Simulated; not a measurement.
A periodic model of amorphous Ge₂₄N₃₂:

```xyz
56
Lattice="9.3397 0.0000 0.0000 0.0000 9.3397 0.0000 0.0000 0.0000 9.3397" Properties=species:S:1:pos:R:3 pbc="T T T"
Ge     0.9939     4.4510     3.1380
Ge     1.8160     1.9558     6.5033
Ge     8.1889     2.3389     4.8102
Ge     2.7191     8.3515     1.7699
Ge     9.3080     8.3538     6.9751
Ge     4.3176     6.2409     4.0038
Ge     1.4495     7.0142     5.3246
Ge     3.6249     4.8364     1.1705
Ge     9.0158     8.5573     0.6418
Ge     5.1411     9.0937     8.8106
Ge     5.4502     3.2191     2.3827
Ge     1.4747     6.0121     0.0885
Ge     0.6326     1.2780     2.5112
Ge     8.7641     8.3758     4.0129
Ge     5.1293     1.4336     5.8277
Ge     7.8470     5.8738     8.5986
Ge     4.3767     2.9304     8.2483
Ge     4.0704     6.1457     7.3431
Ge     5.2722     9.1765     3.1096
Ge     6.1819     4.5488     5.9391
Ge     3.0062     1.6840     3.6375
Ge     1.9300     0.9367     8.9476
Ge     0.0501     4.6398     6.4373
Ge     6.2219     7.7450     5.9200
N      2.0466     0.1657     3.0702
N      7.6628     5.1301     6.7942
N      4.2003     7.6357     2.6894
N      1.1389     7.5283     1.1074
N      7.4665     3.8794     2.2606
N      7.6299     8.3314     1.9906
N      0.1745     2.8124     6.0622
N      0.7153     5.3520     4.7480
N      1.7750     4.8709     1.5345
N      0.3399     0.9936     0.7032
N      2.5022     2.5470     8.1583
N      3.3206     1.9072     5.4086
N      7.9449     8.4393     5.7302
N      5.9418     6.1579     4.8953
N      5.2861     1.3821     7.6841
N      8.5826     0.9278     3.7039
N      4.6640     1.5847     2.8386
N      3.3571     9.2933     0.2800
N      6.7109     9.1743     1.8014
N      8.3112     3.7200     3.0984
N      3.2273     6.5368     5.5662
N      6.4117     2.8040     5.1793
N      8.3178     7.9006     8.4430
N      4.7665     3.5045     0.6224
N      1.5505     2.7199     3.1857
N      5.3158     7.5498     7.5380
N      3.2777     6.0037     9.0320
N      0.4147     5.5090     8.0593
N      5.4303     9.1607     4.9503
N      1.2392     0.3391     7.2786
N      4.7118     4.3981     7.0507
N      4.3381     4.7081     2.8970
```

Calculation: PBE, scalar-relativistic without spin-orbit coupling (plane waves to 420 eV, PAW).

It comes from a melt-quench run on a machine-learned potential (CHGNet), relaxed afterwards by DFT. N atoms were pushed apart under 1.9 Å during the dynamics, to hinder bonds among them. The hot cell started wider than the set density and was brought back towards it in steps. It is the lowest in DFT energy of 2 quenches. It is a model cell: composition and starting density were chosen by hand, and all elements were melted together. No dispersion term was used. A short ab initio anneal came between quench and relaxation. Its density started from a set value of 4.56 and ended at 4.47 g/cm³. The quench (nominally 69 K/ps over its main leg) was far faster than any real one, so the model tends to hold more defects than a real film. One small periodic cell is one sample of the glass; other quenches scatter about these values. The volume was free in the relaxation, at fixed shape. Stress components on the final sampling reach 1.6 GPa. On a 2×2×2 Γ-centred mesh force components of up to 0.37 eV/Å stay, since the relaxation ran on the zone centre alone.

Cut-offs for bonds: Ge-Ge 2.81 Å, Ge-N 2.42 Å, N-N 1.70 Å. Two cations that share two anions don't count as bonded, nor two that share one unless they lie closer than Ge-Ge 2.57 Å.

Question: Give the coordination numbers, mean bond lengths and angles.

Answer: 
```yaml
Mean coordination of Ge by anions: 3.75 (1 with 2, 4 with 3, 19 with 4); 4 close contacts or bonds to cations besides
Mean coordination of N: 2.94 (2 with 2, 30 with 3)
Mean Ge-N bond: 1.902 Å (spread 0.082 Å, 90 counted)
Mean Ge-Ge bond: 2.681 Å (spread 0.090 Å, 2 counted)
Mean N-N bond: 1.231 Å (spread 0.030 Å, 2 counted)
Bond angle at Ge: mean 108.7°, spread 13.9°
Bond angle at N: mean 116.8°, spread 13.4°
```

Question: Which atoms depart from the most common coordination of their element?

Answer: Ge10 has 3 (N42 1.97 Å, N39 1.99 Å, N50 2.01 Å); Ge16 has 3 (N26 1.96 Å, N52 2.02 Å, N47 2.09 Å); N29 has 2 (N44 1.20 Å, Ge11 2.13 Å); N43 has 2 (N30 1.26 Å, Ge19 1.94 Å).

Question: What Bader charges do the atoms carry, from a run on the zone centre alone?

Answer: Means (range): Ge +1.82 e (+1.06 to +2.04), N -1.37 e (-1.55 to -0.27).
| atom | charge (e) |
|---|---|
| Ge1 | +1.94 |
| Ge2 | +1.99 |
| Ge3 | +1.87 |
| Ge4 | +1.99 |
| Ge5 | +1.65 |
| Ge6 | +1.96 |
| Ge7 | +1.06 |
| Ge8 | +1.95 |
| Ge9 | +1.94 |
| Ge10 | +1.42 |
| Ge11 | +1.81 |
| Ge12 | +2.04 |
| Ge13 | +1.97 |
| Ge14 | +1.18 |
| Ge15 | +1.99 |
| Ge16 | +1.14 |
| Ge17 | +2.01 |
| Ge18 | +1.97 |
| Ge19 | +1.91 |
| Ge20 | +2.00 |
| Ge21 | +2.03 |
| Ge22 | +1.93 |
| Ge23 | +1.96 |
| Ge24 | +2.00 |
| N25 | -1.55 |
| N26 | -1.53 |
| N27 | -1.48 |
| N28 | -1.53 |
| N29 | -0.27 |
| N30 | -0.61 |
| N31 | -1.46 |
| N32 | -1.47 |
| N33 | -1.49 |
| N34 | -1.45 |
| N35 | -1.48 |
| N36 | -1.52 |
| N37 | -1.48 |
| N38 | -1.50 |
| N39 | -1.48 |
| N40 | -1.49 |
| N41 | -1.52 |
| N42 | -1.49 |
| N43 | -0.49 |
| N44 | -0.50 |
| N45 | -1.45 |
| N46 | -1.46 |
| N47 | -1.46 |
| N48 | -1.51 |
| N49 | -1.55 |
| N50 | -1.45 |
| N51 | -1.52 |
| N52 | -1.50 |
| N53 | -1.52 |
| N54 | -1.51 |
| N55 | -1.51 |
| N56 | -1.49 |
